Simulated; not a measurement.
## Cl on the 1x1 (0001) surface of PdCoO2 (cut with top plane Pd), one in a 1x1 cell, started at the site 'top Pd'

Host crystal: PdCoO2, a metal or without a clear band gap (PBE).

Computed with PBE (plane waves to 420 eV, PAW).

Set-up: 10 atoms, 12.1 Å thick at the start under the adsorbate; mesh 12x12x1; 0.1 eV smearing; dipole correction on; 4 atoms held, the rest relaxed; symmetry of the start imposed; no spin (magnetic order not tried), no spin-orbit, no U, no dispersion correction. At the end it is bonded to Pd. In PBE it is, or lies within 0.03 eV of, the lowest of the starts that converged.

* **adsorption energy against ½ Cl2(g)**: -0.90 eV
* **work function of the top face**: 5.67 eV
* **change of the work function**: 1.02 eV
* **change of the step from the bottom to the top vacuum level, against the clean slab**: 1.01 eV
* **energy released by relaxation**: 0.19 eV
* **height of the binding atom over the mean of the host atoms within 0.3 Å of the top one**: 2.257 Å
* **nearest host atom of each element, from the binding atom**: Pd at 2.26 Å, O at 4.29 Å, Co at 5.50 Å
* **largest move of a host atom**: 0.06 Å
* **caution**: the clean host was not checked against rearrangement in a larger or rattled cell
* **cost**: very roughly 2.3 core-minutes

A negative adsorption energy means that the adsorbate is more stable on the surface than in its reference.
